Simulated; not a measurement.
System: CsCl-type TlI (high-temperature phase). Method: PBEsol (PAW).

Settings: plane-wave cutoff 520 eV, 8×8×8 k mesh, Fermi–Dirac smearing 0.01 eV, scalar-relativistic PAW data made under PBE.

Cell (relaxed at this level):

Space group Pm-3m (No. 221); a = 4.1364 Å, b = 4.1364 Å, c = 4.1364 Å, α = 90.00°, β = 90.00°, γ = 90.00°

| atom | site | symmetry | x | y | z |
|---|---|---|---|---|---|
| Tl | 1a | m-3m | 0.0000 | 0.0000 | 0.0000 |
| I | 1b | m-3m | 0.5000 | 0.5000 | 0.5000 |

Question: What does this level give for the pressure derivative B′ of the bulk modulus, bulk modulus B0, direct gap at Γ and smallest direct gap on the k points sampled?

Answer: 
- pressure derivative B′ of the bulk modulus = 5.2
- bulk modulus B0 = 23.0 GPa
- direct gap at Γ = 6.71 eV
- smallest direct gap on the k points sampled = 1.76 eV

Spin–orbit coupling is not included; with these elements it can move the gap by several tenths of an eV or more.

Computed values are for the static lattice.
